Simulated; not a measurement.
Subject: the strain energy of C, cell A over cell B. The value is E(A) − E(B), in meV per atom.

A: C (diamond, Fd-3m), 2 atoms in the cell, strained: lattice held at the given values, k-point mesh 11×11×11 on the run's own vectors.
```
CELL_PARAMETERS angstrom
      3.27874     0.00000     0.00000
      1.63937     2.83947     0.00000
      1.63937     0.94649     2.67708
ATOMIC_POSITIONS crystal
  C  0.00000 0.00000 0.00000
  C  0.25000 0.25000 0.25000
```

B: C (diamond, Fd-3m), 2 atoms in the cell, k-point mesh 16×16×16 on the run's own vectors.
```xyz
2
Lattice="0.0000 1.7785 1.7785 1.7785 0.0000 1.7785 1.7785 1.7785 0.0000" Properties=species:S:1:pos:R:3 pbc="T T T"
C      1.7785     1.7785     1.7785
C      2.6678     2.6678     2.6678
```

Computed with an electronic-structure code (plane waves, PAW), its PAW set soft_1, cutoff 420 eV, 500 eV for r2SCAN. The structures are at rest with PBE+D3(BJ), within the held lattices; other levels are single points on them. HSE06 runs on coarser k-point meshes, mended by the PBE difference between the two meshes. Neutral cells; Fermi-Dirac smearing of at most 0.05 eV in the solids, energies taken to zero width. The lattices are those relaxed with PBE+D3(BJ) or held as stated, so at other levels the solids can be strained, which adds to the spread. A dispersion term (D3(BJ), or D4 for r2SCAN) was computed beside these levels and is taken off wherever the name lacks it. Static lattices, no vibrational contributions. The state moves with the level: A is free of partly filled levels with HSE06 but metallic or partly filled with PBE. No phonons were computed, so the higher form may be unstable once its symmetry is let go.

Question: What is the computed value (r2SCAN)?

Answer: 2987 meV/atom for A less B, so C (diamond, Fd-3m) (B) lies lower.

Question: How does the value move with the functional?

Answer: 
| Method | value (meV/atom) | less r2SCAN |
|---|---|---|
| PBE | 2824 | -163 |
| PBE+D3(BJ) | 2878 | -109 |
| r2SCAN+D4 | 3017 | 30 |
| HSE06 | 3221 | 234 |

The levels span 397 meV/atom, from PBE (2824) to HSE06 (3221).

The program is a quantum-chemistry and plane-wave code.
